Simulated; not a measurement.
## bcc Mo (1 1 0) on silicon (0 0 1), 2 Se added to 5 surface sites at each interface (film strained to the substrate, faces as cut)

A periodic stack without vacuum, bcc Mo (1 1 0) on silicon (0 0 1), 2 Se added to 5 surface sites at each interface (film strained to the substrate, faces as cut): substrate slab Si60, film Mo50Se4, surface cells [[0, -1], [5, 1]] and [[3, 1], [8, 6]], film strained by +1.2 and +4.6 %, faces Si/Si and Mo/Mo as cut (like faces can put a slab off its formula).

The start was prepared with a machine-learned potential, and the result is one local minimum, with the in-plane cell held and forces under 0.04 eV/Å; the film can end far from its bulk form.

Computed with PBE (plane waves to 420 eV, PAW). No spin–orbit coupling; the runs are not spin-polarised; PBE gaps are too small against experiment. Its k-point mesh 6×2×1, Fermi–Dirac width 0.05 eV.

The interface area is 74.8 Å² and the period comes out as 28.08 Å. The gaps between the outermost atoms of slab and film at the two interfaces are 0.18 and 0.24 Å, with the added Se counted as film: they run from Se to Si, and the Mo planes lie much farther from the silicon. The Mo–Si contacts across the interfaces within 1.22 times the sum of covalent radii is 25, mean 2.68 Å, the Se–Si contacts across the interfaces within 1.22 times the sum of covalent radii is 9, mean 2.56 Å and the hole barrier (PBE) is 0.23 eV. The electron barrier (PBE) comes out as 0.38 eV.

```
Mo25Se2Si30
1.0
    5.46989     0.00035    -0.03920
    8.20667    13.66966     0.34594
   -0.46698     1.58689    28.14513
Si Mo Se
60 50 4
Direct
  0.02802   0.01562   0.04608
  0.20564   0.21759   0.04893
  0.35149   0.43850   0.04932
  0.52591   0.64143   0.04599
  0.77714   0.82812   0.04653
  0.27690   0.08121   0.00072
  0.25957   0.33698   0.00301
  0.24332   0.59190   0.00057
  0.68464   0.73103   0.99679
  0.82956   0.94336   0.99713
  0.53074   0.00979   0.14352
  0.72374   0.21115   0.14492
  0.90859   0.41041   0.14502
  0.09936   0.61310   0.14346
  0.31669   0.81050   0.14905
  0.63671   0.11462   0.09520
  0.79648   0.31974   0.09503
  0.95576   0.52524   0.09533
  0.18223   0.72686   0.09899
  0.41324   0.91159   0.09903
  0.05833   0.99683   0.24282
  0.25841   0.19354   0.24270
  0.45009   0.39278   0.24207
  0.64898   0.59159   0.24235
  0.85243   0.79437   0.24300
  0.14634   0.10273   0.19268
  0.33510   0.30181   0.19280
  0.52144   0.50270   0.19262
  0.73627   0.70038   0.19559
  0.93461   0.90457   0.19582
  0.60332   0.97647   0.34105
  0.79264   0.17821   0.34100
  0.98782   0.37471   0.34090
  0.18567   0.57510   0.33794
  0.38768   0.77873   0.33883
  0.67779   0.08663   0.29195
  0.87170   0.28510   0.29074
  0.06811   0.48204   0.29078
  0.27005   0.68525   0.29112
  0.47500   0.88721   0.29178
  0.16293   0.95711   0.43882
  0.34294   0.15640   0.43894
  0.50594   0.36492   0.43877
  0.69963   0.56614   0.43450
  0.94020   0.75253   0.43483
  0.21755   0.06945   0.38860
  0.40943   0.26838   0.39001
  0.59731   0.46832   0.38801
  0.80510   0.66773   0.38570
  0.02366   0.86696   0.39080
  0.88944   0.88176   0.53434
  0.85721   0.14212   0.53395
  0.91242   0.37769   0.53507
  0.20093   0.55628   0.54087
  0.43967   0.74648   0.53489
  0.77212   0.03884   0.48745
  0.94412   0.25378   0.48497
  0.09465   0.46514   0.48602
  0.33834   0.64785   0.48812
  0.59085   0.83937   0.48667
  0.60115   0.40837   0.60693
  0.99076   0.50647   0.61251
  0.80429   0.70009   0.60851
  0.40937   0.60680   0.60987
  0.62643   0.89889   0.61558
  0.20166   0.80760   0.61290
  0.01290   0.00831   0.61293
  0.80824   0.19993   0.61981
  0.40611   0.10749   0.61930
  0.19761   0.30212   0.61896
  0.02607   0.24202   0.69300
  0.43293   0.34223   0.69148
  0.23721   0.54092   0.68689
  0.82908   0.44375   0.68949
  0.04545   0.73832   0.68880
  0.63802   0.64197   0.68778
  0.44132   0.83848   0.68959
  0.24167   0.03788   0.69100
  0.83992   0.93925   0.69035
  0.63853   0.13966   0.69321
  0.47123   0.07433   0.76949
  0.87205   0.17492   0.76876
  0.66078   0.37949   0.76739
  0.26699   0.27847   0.76831
  0.46398   0.57805   0.76729
  0.06260   0.47815   0.76734
  0.86818   0.67634   0.76694
  0.67082   0.87498   0.76776
  0.26811   0.77615   0.76736
  0.07343   0.97357   0.76911
  0.90524   0.91152   0.84772
  0.31312   0.00845   0.84599
  0.09311   0.21382   0.84561
  0.69936   0.11080   0.84562
  0.89719   0.41499   0.84511
  0.49602   0.31192   0.84545
  0.29913   0.51326   0.84510
  0.08576   0.71599   0.84541
  0.69319   0.61576   0.84467
  0.49951   0.81121   0.84753
  0.33382   0.74999   0.92505
  0.73040   0.84825   0.92576
  0.52525   0.04965   0.92226
  0.12594   0.94651   0.92483
  0.34880   0.25061   0.92234
  0.95351   0.14099   0.91811
  0.72575   0.35039   0.92026
  0.49981   0.55912   0.91772
  0.10384   0.44955   0.92168
  0.93222   0.64805   0.92252
  0.46708   0.31147   0.55116
  0.36555   0.02845   0.54719
  0.74917   0.23178   0.98814
  0.75633   0.44424   0.98814
```
